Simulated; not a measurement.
# Response to strain in WS2

Start from WS$_{2}$ (space group P6_3/mmc, No. 194; a = 3.154 Å, c = 12.141 Å; layered, stacked along the Cartesian z axis). Axes: x lies along a and z along c of the hexagonal cell.

Strains are applied to the cell and any free atomic positions relax; under biaxial strain the out-of-plane vector relaxes too.

Level of theory: Kohn–Sham DFT with the PBE-D3(BJ) functional, run with PAW and 420 eV plane waves, no SOC.

Candidates:
(a) biaxial strain +1.80 %, plane normal [001], relaxed out of plane
(b) biaxial strain +0.60 %, plane normal [001], relaxed out of plane
(c) biaxial strain +1.20 %, plane normal [001], relaxed out of plane

Notes on the quantities. in-plane stress: mean in-plane stress (compression positive).

Question: Order them by in-plane stress, lowest first.

Answer: (a) biaxial strain +1.80 %, plane normal [001], relaxed out of plane (-5.1 GPa), (c) biaxial strain +1.20 %, plane normal [001], relaxed out of plane (-3.5 GPa), (b) biaxial strain +0.60 %, plane normal [001], relaxed out of plane (-1.8 GPa)

Stability against distortions was not tested.
